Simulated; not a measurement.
Consider the formation energy of the neutral B_C in SiC (3C, zinc blende, F-43m). Reaction: B (R-3m) + 32 SiC (3C, zinc blende) → cell A + C (graphite).

Cell A: a supercell of 64 sites of SiC (3C, zinc blende, F-43m) with B on a C site (4 Si at 1.92 Å); an odd number of electrons; spin state with PBE: no moments, k-point mesh 3×3×3.
```xyz
64
Lattice="8.6976 0.0000 0.0000 0.0000 8.6976 0.0000 0.0000 0.0000 8.6976" Properties=species:S:1:pos:R:3 pbc="T T T"
Si     1.0811     1.0811     3.2594
Si     1.0811     3.2594     1.0811
Si     3.2594     1.0811     1.0811
Si     3.2390     3.2390     3.2390
C      0.0000     0.0000     0.0000
C     -0.0003     2.1724     2.1724
C      2.1724    -0.0003     2.1724
C      2.1724     2.1724    -0.0003
Si     1.0877     1.0877     7.6099
Si     1.0885     3.2621     5.4355
Si     3.2621     1.0885     5.4355
Si     3.2621     3.2621     7.6090
C      0.0000     0.0000     4.3488
C      0.0003     2.1724     6.5252
C      2.1724     0.0003     6.5252
C      2.1562     2.1562     4.3490
Si     1.0885     5.4355     3.2621
Si     1.0877     7.6099     1.0877
Si     3.2621     5.4355     1.0885
Si     3.2621     7.6090     3.2621
C      0.0000     4.3488     0.0000
C      0.0003     6.5252     2.1724
C      2.1562     4.3490     2.1562
C      2.1724     6.5252     0.0003
Si     1.0811     5.4381     7.6165
Si     1.0811     7.6165     5.4381
Si     3.2390     5.4586     5.4586
Si     3.2594     7.6165     7.6165
C      0.0000     4.3488     4.3488
C     -0.0003     6.5252     6.5252
C      2.1562     4.3486     6.5414
C      2.1562     6.5414     4.3486
Si     5.4355     1.0885     3.2621
Si     5.4355     3.2621     1.0885
Si     7.6099     1.0877     1.0877
Si     7.6090     3.2621     3.2621
C      4.3488     0.0000     0.0000
C      4.3490     2.1562     2.1562
C      6.5252     0.0003     2.1724
C      6.5252     2.1724     0.0003
Si     5.4381     1.0811     7.6165
Si     5.4586     3.2390     5.4586
Si     7.6165     1.0811     5.4381
Si     7.6165     3.2594     7.6165
C      4.3488     0.0000     4.3488
C      4.3486     2.1562     6.5414
C      6.5252    -0.0003     6.5252
C      6.5414     2.1562     4.3486
Si     5.4586     5.4586     3.2390
Si     5.4381     7.6165     1.0811
Si     7.6165     5.4381     1.0811
Si     7.6165     7.6165     3.2594
C      4.3488     4.3488     0.0000
C      4.3486     6.5414     2.1562
C      6.5414     4.3486     2.1562
C      6.5252     6.5252    -0.0003
Si     5.4355     5.4355     7.6090
Si     5.4355     7.6090     5.4355
Si     7.6090     5.4355     5.4355
Si     7.6099     7.6099     7.6099
B      4.3488     4.3488     4.3488
C      4.3490     6.5414     6.5414
C      6.5414     4.3490     6.5414
C      6.5414     6.5414     4.3490
```

Reference: C (graphite, P6₃/mmc), 4 atoms in the cell, k-point mesh 18×18×6 on the run's own vectors. Conventional cell: a = b = 2.465 Å, c = 6.742 Å, α = β = 90.00°, γ = 120.00°.

Reference: B (R-3m), 12 atoms in the cell, k-point mesh 8×8×8 on the run's own vectors. Conventional cell: a = b = 4.8609 Å, c = 12.4623 Å, α = β = 90.00°, γ = 120.00°.

Reference: SiC (3C, zinc blende, F-43m), 64 atoms in the cell, the relaxed perfect crystal repeated, atoms not moved again, k-point mesh 3×3×3 on the run's own vectors.

All numbers come from an electronic-structure code, plane waves with PAW, the program's default PAW set, cutoff 420 eV, 500 eV for r2SCAN. The structures are at rest with PBE+D3(BJ), within the held lattices; other levels are single points on them. Neutral cells; Fermi-Dirac smearing of at most 0.05 eV in the solids, energies taken to zero width. The lattices are those relaxed with PBE+D3(BJ), so at other levels the solids can be strained, which adds to the spread. Larger cells are relaxed from a start prepared with the learned potential CHGNet, on a coarser mesh till forces fall under 0.03 eV/Å, which some starts already meet. A dispersion term (D3(BJ), or D4 for r2SCAN) was computed beside these levels and is taken off wherever the name lacks it. The PAW files were made for PBE and serve at the other functionals too. Space groups of crystals are read within 0.01 Å. Nuclei at rest; no vibrational terms. The structures are the rest points that the relaxations reached, not proven lowest. No correction for cell size. Mesh and cell size may move defect energies by 0.1 eV or more. The value holds for the reservoirs listed; other chemical potentials shift it.

Q: What value does r2SCAN give?

A: 2.62 eV, for B (R-3m) + 32 SiC (3C, zinc blende) → cell A + C (graphite).

Q: How does the value move with the functional?

A: 
```csv
Functional,value (eV),less r2SCAN
PBE,2.36,-0.26
PBE+D3(BJ),2.34,-0.28
```

The levels shown span 0.28 eV, from PBE+D3(BJ) (2.34) to r2SCAN (2.62).
